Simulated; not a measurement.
HBr and Br2 on Si(100)-2x1:H

Surface: Si(100) 2x1 dimer surface, one row of 4 dimers, 5 layers, bottom layer H-capped and fixed, every top atom capped by H; cell 7.7 x 15.3 Å; about 5 Å thick over the host's atoms, 24 atoms held; the lower dihydride is canted and the layers over it are shifted sideways by a few tenths of an Å, alike in all states. Computed with PBE-D3(BJ) (plane waves to 420 eV, PAW). Sampling: 2x1x1 k points. The slab states were run without spin polarisation. No spin-orbit coupling. A thicker slab, a larger cell or a denser mesh can move such energies by a tenth of an eV or more. Each barrier is the saddle point's height over the relaxed start (climbing-image NEB, finished by a saddle search where needed); no vibrational corrections are included. A partial Hessian shows a single imaginary mode at each top, within the atoms moved. The ends were relaxed from one prepared geometry each.

1. HBr adds across Si-Si bond number 2 of a surface Si: Br to it, H to its neighbour, starting from the product of an earlier step (HBr adds across Si-Si bond number 1 of a surface Si: Br to it, H to its neighbour): the path first falls to -0.07 eV against the start (an image of the band, not a relaxed state), so the start isn't the lowest adsorbed geometry, and then crosses a single top, which lies 1.19 eV over the start, 1.27 eV over the lowest state before it and 1.40 eV over the lowest state after it; reaction energy between the relaxed ends -0.20 eV (the top comes from a saddle search, the energies along the path from an unfinished band). The reagent first adsorbs with -0.18 eV.
2. Br2 adds across the dimer bond: the path has a shallow dip before the top, at +0.19 eV against the start (an image of the band, not a relaxed state, so it may not be a true intermediate), and its highest point lies 0.47 eV over the start, 0.47 eV over the lowest state before it and 1.29 eV over the lowest state after it; reaction energy between the relaxed ends -0.82 eV (the top comes from a saddle search, the energies along the path from an unfinished band). The reagent first adsorbs with -0.47 eV.

Sign convention: final minus initial. Adsorption energies are against the free molecule and the surface state that the step starts from.
